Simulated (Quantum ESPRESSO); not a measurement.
## Quantum ESPRESSO run on ZnNi (Pm-3m, 2 atoms in the cell): self-consistent single point

Method of the run: LDA (PZ), GBRV 1.5 ultrasoft (LDA) pseudopotentials (plane waves; Quantum ESPRESSO 7.5).

The input file:

```fortran
&control
  calculation = 'scf'
  prefix = 'ZnNi'
  outdir = './tmp/'
  pseudo_dir = './'
  verbosity = 'high'
  tprnfor = .true.
  tstress = .true.
/
&system
  ibrav = 0
  celldm(1) = 5.443286182
  nat = 2
  ntyp = 2
  ecutwfc = 50
  ecutrho = 400
  occupations = 'smearing'
  smearing = 'gauss'
  degauss = 0.0073499
/
&electrons
  conv_thr = 1.0d-10
/
ATOMIC_SPECIES
Zn    65.3800  zn_lda_v1.uspp.F.UPF
Ni    58.6934  ni_lda_v1.4.uspp.F.UPF
ATOMIC_POSITIONS crystal
Zn    0.500000000    0.500000000    0.500000000
Ni    0.000000000    0.000000000    0.000000000
K_POINTS automatic
9 9 9  0 0 0
CELL_PARAMETERS alat
   1.000000000     0.000000000     0.000000000
   0.000000000     1.000000000     0.000000000
   0.000000000     0.000000000     1.000000000
```

Log, with long lists cut:

```
     Message from routine setup:
     using ibrav=0 with symmetry is DISCOURAGED, use correct ibrav instead
     G-vector sticks info
     --------------------
     sticks:   dense  smooth     PW     G-vecs:    dense   smooth      PW
     Sum         949     481    145                21879     7809    1357

     bravais-lattice index     =            0
     lattice parameter (alat)  =       5.4433  a.u.
     unit-cell volume          =     161.2811 (a.u.)^3
     number of atoms/cell      =            2
     number of atomic types    =            2
     number of electrons       =        38.00
     number of Kohn-Sham states=           23
     kinetic-energy cutoff     =      50.0000  Ry
     charge density cutoff     =     400.0000  Ry
     scf convergence threshold =      1.0E-10
     mixing beta               =       0.7000
     number of iterations used =            8  plain     mixing
     Exchange-correlation=  SLA  PZ   NOGX NOGC
                           (   1   1   0   0   0   0   0)

     crystal axes: (cart. coord. in units of alat)
               a(1) = (   1.000000   0.000000   0.000000 )
               a(2) = (   0.000000   1.000000   0.000000 )
               a(3) = (   0.000000   0.000000   1.000000 )

     reciprocal axes: (cart. coord. in units 2 pi/alat)
               b(1) = (  1.000000  0.000000  0.000000 )
               b(2) = (  0.000000  1.000000  0.000000 )
               b(3) = (  0.000000  0.000000  1.000000 )

     ./zn_lda_v1.uspp.F.UPF
     Pseudo is Ultrasoft, Zval = 20.0
     Using radial grid of  943 points,  6 beta functions with:
     Q(r) pseudized with  8 coefficients,  rinner =    1.100   1.100   1.100
                                                       1.100   1.100

     ./ni_lda_v1.4.uspp.F.UPF
     Pseudo is Ultrasoft + core correction, Zval = 18.0
     Using radial grid of  865 points,  6 beta functions with:
     Q(r) pseudized with 10 coefficients,  rinner =    0.980   0.980   0.980
                                                       0.980   0.980

     atomic species   valence    mass     pseudopotential
     Zn               20.00    65.38000     Zn( 1.00)
     Ni               18.00    58.69340     Ni( 1.00)

     48 Sym. Ops., with inversion, found

   Cartesian axes

     site n.     atom                  positions (alat units)
         1        Zn     tau(   1) = (   0.5000000   0.5000000   0.5000000  )
         2        Ni     tau(   2) = (   0.0000000   0.0000000   0.0000000  )

   Crystallographic axes

     site n.     atom                  positions (cryst. coord.)
         1        Zn     tau(   1) = (  0.5000000  0.5000000  0.5000000  )
         2        Ni     tau(   2) = (  0.0000000  0.0000000  0.0000000  )

     number of k points=    35  Gaussian smearing, width (Ry)=  0.0073
                       cart. coord. in units 2pi/alat
        k(    1) = (   0.0000000   0.0000000   0.0000000), wk =   0.0027435
        k(    2) = (   0.0000000   0.0000000   0.1111111), wk =   0.0164609
        k(    3) = (   0.0000000   0.0000000   0.2222222), wk =   0.0164609
   [... 32 lines left out ...]

     Dense  grid:    21879 G-vectors     FFT dimensions: (  36,  36,  36)

     Smooth grid:     7809 G-vectors     FFT dimensions: (  25,  25,  25)

     Initial potential from superposition of free atoms

     starting charge      35.9999, renormalised to      38.0000

     Self-consistent Calculation

     iteration #  1     ecut=    50.00 Ry     beta= 0.70
     Davidson diagonalization with overlap

---- Real-time Memory Report at c_bands before calling an iterative solver
           111 MiB given to the printing process from OS
            31 MiB allocation reported by mallinfo(arena+hblkhd)
------------------
     ethr =  1.00E-02,  avg # of iterations =  3.2

     total energy              =    -782.44220667 Ry
     estimated scf accuracy    <      32.19678454 Ry

     iteration #  2     ecut=    50.00 Ry     beta= 0.70
     Davidson diagonalization with overlap

---- Real-time Memory Report at c_bands before calling an iterative solver
           127 MiB given to the printing process from OS
            38 MiB allocation reported by mallinfo(arena+hblkhd)
------------------
     ethr =  1.00E-02,  avg # of iterations =  3.0

     total energy              =    -803.91909709 Ry
     estimated scf accuracy    <      34.89709923 Ry

     iteration #  3     ecut=    50.00 Ry     beta= 0.70
     Davidson diagonalization with overlap

---- Real-time Memory Report at c_bands before calling an iterative solver
           127 MiB given to the printing process from OS
            38 MiB allocation reported by mallinfo(arena+hblkhd)
------------------
     ethr =  1.00E-02,  avg # of iterations =  2.0

     total energy              =    -805.31211445 Ry
     estimated scf accuracy    <       5.41269024 Ry

   [... 14 blocks of this kind left out ...]

     iteration # 18     ecut=    50.00 Ry     beta= 0.70
     Davidson diagonalization with overlap

---- Real-time Memory Report at c_bands before calling an iterative solver
           129 MiB given to the printing process from OS
            40 MiB allocation reported by mallinfo(arena+hblkhd)
------------------
     ethr =  1.07E-11,  avg # of iterations =  2.2

     total energy              =    -804.47739572 Ry
     estimated scf accuracy    <          1.4E-10 Ry

     iteration # 19     ecut=    50.00 Ry     beta= 0.70
     Davidson diagonalization with overlap

---- Real-time Memory Report at c_bands before calling an iterative solver
           129 MiB given to the printing process from OS
            40 MiB allocation reported by mallinfo(arena+hblkhd)
------------------
     ethr =  3.77E-13,  avg # of iterations =  2.0

     End of self-consistent calculation

          k = 0.0000 0.0000 0.0000 (   949 PWs)   bands (ev):

  -108.8814 -85.8611 -63.4944 -63.4944 -63.4944 -46.6975 -46.6975 -46.6975
     6.0832   8.6458   8.6458   9.4477   9.4477   9.4477  14.0767  14.0767
    15.3348  15.3348  15.3348  23.4154  23.4154  23.4154  29.0422

     occupation numbers
     1.0000   1.0000   1.0000   1.0000   1.0000   1.0000   1.0000   1.0000
     1.0000   1.0000   1.0000   1.0000   1.0000   1.0000   1.0000   1.0000
     1.0000   1.0000   1.0000   0.0000   0.0000   0.0000   0.0000

          k = 0.0000 0.0000 0.1111 (   965 PWs)   bands (ev):

  -108.8814 -85.8610 -63.4954 -63.4944 -63.4944 -46.7003 -46.6973 -46.6973
     6.3185   8.6743   8.7004   9.4254   9.4254   9.4580  14.0625  14.0882
    15.2253  15.2253  15.3248  21.7062  23.8033  23.8033  29.1369

     occupation numbers
     1.0000   1.0000   1.0000   1.0000   1.0000   1.0000   1.0000   1.0000
     1.0000   1.0000   1.0000   1.0000   1.0000   1.0000   1.0000   1.0000
     1.0000   1.0000   1.0000   0.0000   0.0000   0.0000   0.0000

   [... 33 blocks of this kind left out ...]

     the Fermi energy is    16.2632 ev

!    total energy              =    -804.47739572 Ry
     estimated scf accuracy    <          4.3E-12 Ry
     smearing contrib. (-TS)   =      -0.00060216 Ry
     internal energy E=F+TS    =    -804.47679356 Ry

     The total energy is F=E-TS. E is the sum of the following terms:
     one-electron contribution =    -529.44961698 Ry
     hartree contribution      =     285.10225756 Ry
     xc contribution           =     -76.67198114 Ry
     ewald contribution        =    -483.45745301 Ry

     convergence has been achieved in  19 iterations

     Forces acting on atoms (cartesian axes, Ry/au):

     atom    1 type  1   force =     0.00000000    0.00000000    0.00000000
     atom    2 type  2   force =     0.00000000    0.00000000    0.00000000

     Total force =     0.000000     Total SCF correction =     0.000000

          total   stress  (Ry/bohr**3)                   (kbar)     P=     -125.30
  -0.00085178   0.00000000   0.00000000         -125.30        0.00        0.00
   0.00000000  -0.00085178   0.00000000            0.00     -125.30        0.00
   0.00000000   0.00000000  -0.00085178            0.00        0.00     -125.30

   JOB DONE.
```

The run converged in 19 iterations.

The starting cell comes from a database of computed structures (which also holds hypothetical and non-ambient phases and stackings), without a prior relaxation at this level. Its lattice was rescaled by up to half a per cent. Spin polarisation is off. With a pressure of about -13 GPa the cell is away from its equilibrium volume at this level.
